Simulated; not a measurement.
A computed series for KCl: response to strain

The parent structure is KCl in the rock salt structure (space group Fm-3m, No. 225; a = 6.381 Å). Axes: x, y, z lie along the cube axes.

Strains are applied to the cell and any free atomic positions relax.

Computed with PBE (plane waves to 420 eV, PAW, scalar-relativistic without spin-orbit coupling).

Notes on the quantities. pressure: mean of the normal stresses, compression positive.

| change | band gap | pressure | volume per atom |
|---|---|---|---|
| base | 5.05 eV | 0.00 GPa | 32.48 Å³ |
| uniaxial strain ε_zz = −2.50 % | 5.12 eV | 0.47 GPa | 31.67 Å³ |
| uniaxial strain ε_zz = −2.00 % | 5.11 eV | 0.37 GPa | 31.83 Å³ |
| uniaxial strain ε_zz = −1.00 % | 5.08 eV | 0.17 GPa | 32.16 Å³ |
| uniaxial strain ε_zz = −0.50 % | 5.06 eV | 0.09 GPa | 32.32 Å³ |
| uniaxial strain ε_zz = +0.50 % | 5.03 eV | -0.08 GPa | 32.65 Å³ |
| uniaxial strain ε_zz = +1.00 % | 5.01 eV | -0.15 GPa | 32.81 Å³ |
| uniaxial strain ε_zz = +1.50 % | 5.00 eV | -0.22 GPa | 32.97 Å³ |
| uniaxial strain ε_zz = +2.00 % | 4.98 eV | -0.29 GPa | 33.13 Å³ |
| uniaxial strain ε_zz = +3.00 % | 4.95 eV | -0.41 GPa | 33.46 Å³ |

Whether these cells are dynamically stable was not tested.

The program is a quantum-chemistry and plane-wave code.
